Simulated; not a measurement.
Consider the energy of one form of Li2MgH4 over another. The value is E(A) − E(B), in meV per atom.

A: Li2MgH4 (Imma), 14 atoms in the cell; this is a structure built by hand that this text hasn't matched to a measured one, k-point mesh 8×8×8 on the run's own vectors.
```xyz
14
Lattice="-2.9513 -2.8660 4.0740 -2.9513 2.8660 4.0740 -5.9027 0.0000 0.0000" Properties=species:S:1:pos:R:3 pbc="T T T"
Mg    -4.4270    -1.4330     2.0370
Mg    -4.4270     1.4330     6.1110
Li    -2.9513     0.0000     4.0740
Li     0.0000     0.0000     0.0000
Li    -5.9027     1.4330     3.1326
Li    -5.9027    -1.4330     5.0154
H     -7.4871    -1.4330     3.9623
H     -4.3183    -1.4330     3.9623
H     -5.9027     0.1165     6.1496
H     -2.9513    -0.1165     2.0756
H     -4.3183     1.4330     4.1857
H     -7.4871     1.4330     4.1857
H     -5.9027    -0.1165     1.9984
H     -8.8540     0.1165     6.0724
```

B: Li2MgH4 (spinel, Fd-3m), 14 atoms in the cell; this is a structure built by hand that this text hasn't matched to a measured one, k-point mesh 8×8×8 on the run's own vectors.
```xyz
14
Lattice="0.0000 4.0570 4.0570 4.0570 0.0000 4.0570 4.0570 4.0570 0.0000" Properties=species:S:1:pos:R:3 pbc="T T T"
Li     3.0427     3.0427     5.0712
Li     5.0712     3.0427     3.0427
Li     3.0427     5.0712     3.0427
Li     5.0712     5.0712     5.0712
Mg     0.0000     0.0000     0.0000
Mg     2.0285     2.0285     2.0285
H      5.0109     5.0109     3.1030
H      3.1030     5.0109     5.0109
H      5.0109     3.1030     5.0109
H      3.1030     3.1030     3.1030
H      5.1315     5.1315     7.0394
H      7.0394     5.1315     5.1315
H      5.1315     7.0394     5.1315
H      7.0394     7.0394     7.0394
```

Plane-wave PAW calculations with the program, its default PAW set, cutoff 420 eV, 500 eV for r2SCAN. The structures are at rest with PBE; other levels are single points on them. HSE06 runs on coarser k-point meshes, mended by the PBE difference between the two meshes. Neutral cells; Fermi-Dirac smearing of at most 0.05 eV in the solids, energies taken to zero width. The lattices are those relaxed with PBE, so at other levels the solids can be strained, which adds to the spread. A dispersion term (D3(BJ), or D4 for r2SCAN) was computed beside these levels and is taken off wherever the name lacks it. Nuclei at rest; no vibrational terms. No structure search was made; lower ones may exist.

### Question
What value does HSE06 give?

### Answer
-19 meV/atom for A less B, so Li2MgH4 (Imma) (A) lies lower.

### Question
What value does r2SCAN give, and how far is it from HSE06?

### Answer
```csv
Functional,value (meV/atom),less HSE06
r2SCAN,-22,-3
```

These two levels differ by 3 meV/atom, and both put A lower.
